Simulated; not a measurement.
```xyz
2
Lattice="0.0000 2.1234 2.1234 2.1234 0.0000 2.1234 2.1234 2.1234 0.0000" Properties=species:S:1:pos:R:3 pbc="T T T"
N      0.0000     0.0000     0.0000
Ti     2.1234     2.1234     2.1234
```

The cell is fixed at its relaxed static size. Melting and transitions to other phases are not modelled. An odd repeat of the supercell leaves out some zone-boundary points, where instabilities often lie. No magnetic order is allowed for.

Problem. Estimate each atom's mean-square displacement (sum over three axes) at 1500 K from path-integral sampling on the energy surface fitted in the stochastic self-consistent harmonic approximation in a 3×3×3 supercell, PBE density-functional theory (plane waves, PAW).

Solution. N1 0.033 Å², Ti2 0.036 Å². Waves longer than the supercell are missing, so the values are low for an infinite crystal. Over all wave vectors of the supercell the softest harmonic mode is 189 cm⁻¹ at q = (0.00, 0.00, 0.33); the softest of the Hessian is 193 cm⁻¹ at q = (0.00, 0.00, 0.33) at 300 K (error under 1; the run's verdict: stable), 197 cm⁻¹ at q = (0.00, 0.00, 0.33) at 1500 K (error under 1; the run's verdict: stable).

The program is an electronic-structure code.
